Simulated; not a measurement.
Formation energy of the localised charge states of O vacancy + N on the O site + N on the O site in metastable polar orthorhombic HfO2 (start: the O(1) site; O(2) 2.55 Å away; O(1) 2.73 Å away; 96-site cell, 2×2×2 shifted sampling) against the Fermi level, Hf-rich (Δμ(O) = -5.15 eV, Δμ(N) = -3.31 eV, bounded by rock-salt HfN; only phases computed here count, gases as isolated molecules at 0 K). All values below come from PBE, PAW (plane waves to 420 eV).

Charges with a result: +1, 0. Others weren't obtained, and one of them could lie lower, also by skipping a charge.

Details: 96-site cell; 2×2×2 shifted k-points; host gap 4.36 eV; charged states image-corrected; no spin–orbit coupling; not converged in cell size; flagged in the runs: a host whose relaxation on this sampling wasn't shown to rest, a strain field that reaches the edge of the cell.

```json
[
 {"E_F − E_VBM (eV)": "0.00", "q = +1": "2.36", "q = 0": "3.30"},
 {"E_F − E_VBM (eV)": "0.55", "q = +1": "2.90", "q = 0": "3.30"},
 {"E_F − E_VBM (eV)": "1.09", "q = +1": "3.45", "q = 0": "3.30"},
 {"E_F − E_VBM (eV)": "1.64", "q = +1": "3.99", "q = 0": "3.30"},
 {"E_F − E_VBM (eV)": "2.18", "q = +1": "4.54", "q = 0": "3.30"},
 {"E_F − E_VBM (eV)": "2.73", "q = +1": "5.08", "q = 0": "3.30"},
 {"E_F − E_VBM (eV)": "3.27", "q = +1": "5.63", "q = 0": "3.30"},
 {"E_F − E_VBM (eV)": "3.82", "q = +1": "6.17", "q = 0": "3.30"},
 {"E_F − E_VBM (eV)": "4.36", "q = +1": "6.72", "q = 0": "3.30"}
]
```

Crossings of the lowest lines: (+1/0) at 0.94 eV.
